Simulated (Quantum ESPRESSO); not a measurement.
## Worked example: self-consistent single point of Cu3N (Pm-3m, 4 atoms in the cell) in Quantum ESPRESSO

Method of the run: PBE, SSSP 1.1.2 efficiency (PBE) pseudopotentials (plane waves; Quantum ESPRESSO 7.5).

The input file:

```fortran
&CONTROL
  calculation = 'scf'
  prefix = 'cu3n'
  outdir = './tmp/'
  pseudo_dir = './'
  tprnfor = .true.
  tstress = .true.
/
&SYSTEM
  ibrav = 1
  celldm(1) = 7.0862084057
  nat = 4
  ntyp = 2
  ecutwfc = 50
  ecutrho = 400
  occupations = 'smearing'
  smearing = 'fermi-dirac'
  degauss = 0.0099958
/
&ELECTRONS
  conv_thr = 1.0d-9
  mixing_beta = 0.3
/
ATOMIC_SPECIES
Cu    63.5460  Cu_pbe_v1.2.uspp.F.UPF
N     14.0070  N.pbe-n-radius_5.UPF
ATOMIC_POSITIONS {crystal}
Cu    0.0000000000    0.0000000000    0.5000000000
Cu    0.5000000000    0.0000000000    0.0000000000
Cu    0.0000000000    0.5000000000    0.0000000000
N     0.0000000000    0.0000000000    0.0000000000
K_POINTS {automatic}
6 6 6  0 0 0
```

Output, abridged:

```
     G-vector sticks info
     --------------------
     sticks:   dense  smooth     PW     G-vecs:    dense   smooth      PW
     Sum        1597     793    241                47937    17071    2945

     bravais-lattice index     =            1
     lattice parameter (alat)  =       7.0862  a.u.
     unit-cell volume          =     355.8293 (a.u.)^3
     number of atoms/cell      =            4
     number of atomic types    =            2
     number of electrons       =        62.00
     number of Kohn-Sham states=           37
     kinetic-energy cutoff     =      50.0000  Ry
     charge density cutoff     =     400.0000  Ry
     scf convergence threshold =      1.0E-09
     mixing beta               =       0.3000
     number of iterations used =            8  plain     mixing
     Exchange-correlation= PBE
                           (   1   4   3   4   0   0   0)

     crystal axes: (cart. coord. in units of alat)
               a(1) = (   1.000000   0.000000   0.000000 )
               a(2) = (   0.000000   1.000000   0.000000 )
               a(3) = (   0.000000   0.000000   1.000000 )

     reciprocal axes: (cart. coord. in units 2 pi/alat)
               b(1) = (  1.000000  0.000000  0.000000 )
               b(2) = (  0.000000  1.000000  0.000000 )
               b(3) = (  0.000000  0.000000  1.000000 )

     ./Cu_pbe_v1.2.uspp.F.UPF
     Pseudo is Ultrasoft + core correction, Zval = 19.0
     Using radial grid of  867 points,  6 beta functions with:
     Q(r) pseudized with  8 coefficients,  rinner =    1.150   1.150   1.150
                                                       1.150   1.150

     ./N.pbe-n-radius_5.UPF
     Pseudo is Ultrasoft + core correction, Zval =  5.0
     Using radial grid of 1085 points,  4 beta functions with:
     Q(r) pseudized with 0 coefficients

     atomic species   valence    mass     pseudopotential
     Cu               19.00    63.54600     Cu( 1.00)
     N                 5.00    14.00700     N ( 1.00)

     48 Sym. Ops., with inversion, found

   Cartesian axes

     site n.     atom                  positions (alat units)
         1        Cu     tau(   1) = (   0.0000000   0.0000000   0.5000000  )
         2        Cu     tau(   2) = (   0.5000000   0.0000000   0.0000000  )
         3        Cu     tau(   3) = (   0.0000000   0.5000000   0.0000000  )
         4        N      tau(   4) = (   0.0000000   0.0000000   0.0000000  )

     number of k points=    20  Fermi-Dirac smearing, width (Ry)=  0.0100
                       cart. coord. in units 2pi/alat
        k(    1) = (   0.0000000   0.0000000   0.0000000), wk =   0.0092593
        k(    2) = (   0.0000000   0.0000000   0.1666667), wk =   0.0555556
        k(    3) = (   0.0000000   0.0000000   0.3333333), wk =   0.0555556
   [... 17 lines left out ...]

     Dense  grid:    47937 G-vectors     FFT dimensions: (  45,  45,  45)

     Smooth grid:    17071 G-vectors     FFT dimensions: (  32,  32,  32)

     Initial potential from superposition of free atoms

     starting charge      59.0000, renormalised to      62.0000

     Self-consistent Calculation

     iteration #  1     ecut=    50.00 Ry     beta= 0.30
     Davidson diagonalization with overlap
     ethr =  1.00E-02,  avg # of iterations =  3.8

     total energy              =   -1226.55566678 Ry
     estimated scf accuracy    <      15.63291270 Ry

     iteration #  2     ecut=    50.00 Ry     beta= 0.30
     Davidson diagonalization with overlap
     ethr =  1.00E-02,  avg # of iterations =  3.1

     total energy              =   -1231.09035097 Ry
     estimated scf accuracy    <       4.43689413 Ry

     iteration #  3     ecut=    50.00 Ry     beta= 0.30
     Davidson diagonalization with overlap
     ethr =  7.16E-03,  avg # of iterations =  2.0

     total energy              =   -1231.52001981 Ry
     estimated scf accuracy    <       0.39450018 Ry

   [... 16 blocks of this kind left out ...]

     iteration # 20     ecut=    50.00 Ry     beta= 0.30
     Davidson diagonalization with overlap
     ethr =  2.34E-11,  avg # of iterations =  2.1

     total energy              =   -1231.44868682 Ry
     estimated scf accuracy    <       0.00000001 Ry

     iteration # 21     ecut=    50.00 Ry     beta= 0.30
     Davidson diagonalization with overlap
     ethr =  2.14E-11,  avg # of iterations =  2.0

     End of self-consistent calculation

          k = 0.0000 0.0000 0.0000 (  2103 PWs)   bands (ev):

  -101.1558-101.1472-101.1472 -58.7568 -58.7568 -58.7568 -58.4574 -58.4574
   -58.4574 -58.4532 -58.4532 -58.4532  -5.7903   5.9861   6.4520   6.4520
     6.4520   7.4130   7.4130   7.4130   7.8871   7.8871   8.8981   8.8981
     9.0881   9.0881   9.0881   9.6452   9.6452   9.6452   9.7149  12.7819
    17.0717  17.0717  18.2298  18.2298  18.2298

          k = 0.0000 0.0000 0.1667 (  2108 PWs)   bands (ev):

  -101.1553-101.1477-101.1472 -58.7566 -58.7566 -58.7563 -58.4580 -58.4572
   -58.4572 -58.4536 -58.4536 -58.4532  -5.6826   5.3860   6.1766   6.1766
     6.3667   7.4428   7.6826   7.6826   7.9018   8.0104   8.9007   9.0566
     9.0899   9.0899   9.2041   9.6402   9.6453   9.7255   9.7255  13.0655
    15.9184  17.2429  18.3717  18.3717  19.6554

   [... 18 blocks of this kind left out ...]

     the Fermi energy is    11.6699 ev

!    total energy              =   -1231.44868683 Ry
     estimated scf accuracy    <          4.6E-10 Ry
     smearing contrib. (-TS)   =      -0.00196619 Ry
     internal energy E=F+TS    =   -1231.44672064 Ry

     The total energy is F=E-TS. E is the sum of the following terms:
     one-electron contribution =   -1016.72600276 Ry
     hartree contribution      =     536.62664869 Ry
     xc contribution           =    -121.93479456 Ry
     ewald contribution        =    -629.41257201 Ry

     convergence has been achieved in  21 iterations

     Forces acting on atoms (cartesian axes, Ry/au):

     atom    1 type  1   force =     0.00000000    0.00000000    0.00000000
   [... zero for the other atoms too ...]

     Total force =     0.000000     Total SCF correction =     0.000000

          total   stress  (Ry/bohr**3)                   (kbar)     P=       73.75
   0.00050133   0.00000000   0.00000000           73.75        0.00        0.00
   0.00000000   0.00050133   0.00000000            0.00       73.75        0.00
   0.00000000   0.00000000   0.00050133            0.00        0.00       73.75

   JOB DONE.
```

The run converged in 21 iterations.

The starting cell comes from a database of computed structures (which also holds hypothetical and non-ambient phases and stackings), without a prior relaxation at this level. Its lattice was rescaled by a random factor within 2.5 % of one. Spin polarisation is off. With a pressure of about 7 GPa the cell is away from its equilibrium volume at this level. The run gives no clean gap (levels at the Fermi energy touch, overlap or are partly filled at this smearing), which alone does not show that the compound is a metal.

Cost on one core of a shared machine: roughly 50 s.
